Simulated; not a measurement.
KCl, response to strain

Take KCl in the rock salt structure (space group Fm-3m, No. 225; a = 6.381 Å) as the base. Axes: x, y, z lie along the cube axes.

Strains are applied to the cell and any free atomic positions relax; under biaxial strain the out-of-plane vector relaxes too.

Level of theory: PBE, PAW, 420 eV (without spin-orbit coupling).

Notes on the quantities. pressure: mean of the normal stresses, compression positive.

```json
[
 {"case": "base", "pressure": "0.0 kbar", "band gap": "5.05 eV", "ratio −ε⊥/ε∥": "–", "shortest interatomic distance": "3.191 Å"},
 {"case": "biaxial strain −2.50 %, plane normal [111], relaxed out of plane", "pressure": "4.6 kbar", "band gap": "5.09 eV", "ratio −ε⊥/ε∥": "0.93", "shortest interatomic distance": "3.163 Å"},
 {"case": "biaxial strain −1.25 %, plane normal [111], relaxed out of plane", "pressure": "2.2 kbar", "band gap": "5.07 eV", "ratio −ε⊥/ε∥": "0.94", "shortest interatomic distance": "3.177 Å"},
 {"case": "biaxial strain −0.83 %, plane normal [111], relaxed out of plane", "pressure": "1.5 kbar", "band gap": "5.07 eV", "ratio −ε⊥/ε∥": "0.94", "shortest interatomic distance": "3.181 Å"},
 {"case": "biaxial strain +0.42 %, plane normal [111], relaxed out of plane", "pressure": "-0.7 kbar", "band gap": "5.02 eV", "ratio −ε⊥/ε∥": "–", "shortest interatomic distance": "3.196 Å"},
 {"case": "biaxial strain +0.83 %, plane normal [111], relaxed out of plane", "pressure": "-1.4 kbar", "band gap": "5.00 eV", "ratio −ε⊥/ε∥": "0.94", "shortest interatomic distance": "3.200 Å"},
 {"case": "biaxial strain +1.25 %, plane normal [111], relaxed out of plane", "pressure": "-2.1 kbar", "band gap": "4.97 eV", "ratio −ε⊥/ε∥": "0.95", "shortest interatomic distance": "3.205 Å"},
 {"case": "biaxial strain +1.67 %, plane normal [111], relaxed out of plane", "pressure": "-2.7 kbar", "band gap": "4.95 eV", "ratio −ε⊥/ε∥": "0.95", "shortest interatomic distance": "3.210 Å"},
 {"case": "biaxial strain +2.08 %, plane normal [111], relaxed out of plane", "pressure": "-3.4 kbar", "band gap": "4.92 eV", "ratio −ε⊥/ε∥": "0.96", "shortest interatomic distance": "3.214 Å"},
 {"case": "biaxial strain +2.50 %, plane normal [111], relaxed out of plane", "pressure": "-4.0 kbar", "band gap": "4.90 eV", "ratio −ε⊥/ε∥": "0.96", "shortest interatomic distance": "3.219 Å"}
]
```

Gaps are read on the SCF mesh and a high-symmetry path. No phonon test of stability was made.
